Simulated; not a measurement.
Base system: GaCuSe2 in the chalcopyrite structure (space group I-42d, No. 122; a = 5.672 Å, c = 11.263 Å).

(Cell as relaxed with PBE.)

Levels (PAW, earlier PAW set): PBE (420 eV, spin-orbit coupling left out); r2SCAN (500 eV, no spin-orbit coupling).

Each level relaxes its own structure.

```
quantity                  PBE  r2SCAN
-------------------  --------  ------
volume per atom      22.65 Å³     ___
lattice parameter a   5.672 Å     ___
lattice parameter c  11.263 Å     ___
band gap                 zero     ___
```

Question: Predict the r2SCAN column.

Answer: 
- volume per atom, r2SCAN: 21.81 Å³
- lattice parameter a, r2SCAN: 5.608 Å
- lattice parameter c, r2SCAN: 11.096 Å
- band gap, r2SCAN: 0.57 eV

PBE's volume per atom lies 0.84 Å³ above r2SCAN's (3.8 %); PBE's lattice parameter a lies 0.064 Å above r2SCAN's (1.1 %); PBE's lattice parameter c lies 0.167 Å above r2SCAN's (1.5 %); they disagree on the band gap. Neither level is exact; r2SCAN is the comparison here, not a measurement.

Stability against distortions was not tested. All final runs are without spin polarisation. A zero or small gap of GaCuSe2 can be the functional's error rather than a property of the material.
